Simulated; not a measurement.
Structure of amorphous C96 (periodic cell):

```xyz
96
Lattice="10.6382 0.0411 -0.0903 0.0407 9.5633 0.2849 -0.0906 0.2851 9.9567" Properties=species:S:1:pos:R:3 pbc="T T T"
C      4.5265     0.2974     0.6717
C      7.9514     8.4942     0.6865
C      7.2146     8.5542     5.5557
C      3.9845     6.7197     6.1242
C      5.2874     7.5537     8.2473
C      3.3377     6.5735     2.4164
C      0.6567     8.7182     7.4438
C      6.8575     2.7590     8.6264
C      8.2754     4.7452     8.5312
C     10.3317     4.2705     0.4138
C      2.5942     7.1257     6.1979
C      4.3268     9.1095     2.1067
C     10.5603     9.3075     8.3998
C      7.7826     8.0039     2.0420
C      5.2203     8.0694     2.6949
C      5.0763     2.6344     0.3624
C      6.5329     4.0262     4.5040
C      9.8926     1.8185     0.6917
C      8.3256     2.9050     2.3064
C      9.7542     6.3032     1.7353
C      7.1445     0.4717     7.1378
C      1.0737     1.3986     3.2272
C      4.2788     7.5679     7.3112
C      8.9945     6.3602     5.1668
C      2.0497     9.1159     7.5357
C      4.1078     1.2722     5.9718
C      1.4393     5.3671     1.5600
C      6.8467     1.8567     7.5449
C      8.9225     9.4609    10.0417
C     10.2760     3.1564     5.5718
C      5.5929     1.2671     5.6306
C      6.9934     4.2121     8.2370
C      9.9295     3.2109     9.8426
C      5.0552     5.7015     3.9473
C      9.3659     4.0966     7.7318
C      5.7825     4.5856     3.4143
C      6.6861     8.2061     2.9698
C      2.9001     9.0097     2.5558
C      5.7049     8.4896     9.2787
C      2.2830     3.3741     0.5698
C      0.5475     2.5004     7.9014
C      2.9295     8.1320     7.1931
C      9.4760     2.0985     2.0378
C      4.6129     6.8203     3.0211
C      8.6996     3.4519     3.6116
C      8.7748     7.0966     2.5998
C      6.5350     9.6884     6.1746
C      6.8972     8.0140     9.8341
C     10.4323     2.0335     3.1374
C      6.0255     5.1785     7.7537
C      9.4695     7.4427     6.1242
C      1.2553     7.1438     5.6749
C      5.5267     4.9374     6.3997
C      1.8104     1.6835     6.2379
C      1.1346     7.1540     3.0777
C      0.4015     0.6400     9.1980
C      1.5048     1.6647     8.7378
C      2.3114     1.0347     7.5222
C      8.4398     7.0405     3.9783
C      3.3959     4.1190     1.3390
C      9.4704     4.1313     6.3277
C      5.9597     3.7356     5.8128
C     10.1883     3.2251     8.4366
C      9.9403     2.9484     4.1625
C      4.7311     3.6548     1.3166
C      7.0674     3.1979     1.5396
C      9.1799     9.1588     8.6531
C      9.4417     5.4287     0.5813
C      4.4075     1.1230     8.6228
C      2.4214     7.7211     2.5644
C      8.7321     5.0364     5.4407
C      6.4936     2.5745     0.1938
C      0.9699     7.0414     4.3681
C      8.3741     8.2983     6.4417
C      6.1763     6.4256     8.3662
C      3.8062     1.1920     7.3311
C      1.0650     4.2537     0.8079
C      7.9324     4.2237     4.4595
C      7.2881     7.9224     4.2524
C      7.1740     6.6866     9.3643
C      0.4893     6.2338     2.1369
C      2.8398     5.3595     1.8803
C      0.1934     7.7209     6.5236
C      8.3021     5.8045     9.5263
C      2.8103     1.5226     5.2584
C      6.1970     2.4075     6.3010
C      3.9076     1.9450     9.8360
C      8.2687     9.1367     7.5951
C      5.0625     9.7081     9.6595
C      5.9441     3.9766     2.0878
C      2.1674     0.5891     2.8255
C      4.8905     5.8487     5.4190
C      2.4548     2.4786     9.7957
C      0.6185     2.4103     6.4707
C     10.1340     0.5252     0.1236
C      2.3040     1.3659     3.9601
```

All values below come from PBE, scalar-relativistic without spin-orbit coupling (plane waves to 420 eV, PAW).

It comes from a melt-quench run on a machine-learned potential (CHGNet), relaxed afterwards by DFT. The hot cell started wider than the set density and was brought back towards it in steps. It is the lowest in DFT energy of 2 quenches. It is a model cell: composition and starting density were chosen by hand, and all elements were melted together. No dispersion term was used. A short ab initio anneal came between quench and relaxation. Its density started from a set value of 1.89 and ended at 1.89 g/cm³. Cooling (nominally 410 K/ps over its main leg) ran many orders faster than in experiment, which tends to leave more defects and strain. A cell of this size samples the disorder only roughly. The volume was held where the preparation left it and the shape relaxed, at a PBE pressure of -3.9 GPa (tension). Stress components on the final sampling reach 3.9 GPa. On a 2×2×2 Γ-centred mesh force components of up to 0.22 eV/Å stay, since the relaxation ran on one k-point at (1/4, 1/4, 1/4).

Bonds are counted up to C-C 1.76 Å.

Question: Give the coordination numbers, mean bond lengths and angles.

Answer: 
```
Property                                               Result
----------------------  -------------------------------------
Mean coordination of C   3.02 (1 with 2, 92 with 3, 3 with 4)
Mean C-C bond           1.454 Å (spread 0.055 Å, 145 counted)
Bond angle at C                     mean 118.9°, spread 13.6°
```

Question: Which atoms depart from the most common coordination of their element?

Answer: C57 has 4 (C41 1.52 Å, C56 1.57 Å, C58 1.59 Å, C93 1.64 Å); C58 has 4 (C76 1.52 Å, C54 1.52 Å, C25 1.54 Å, C57 1.59 Å); C73 has 2 (C55 1.31 Å, C52 1.34 Å); C87 has 4 (C16 1.53 Å, C93 1.55 Å, C69 1.55 Å, C1 1.66 Å).
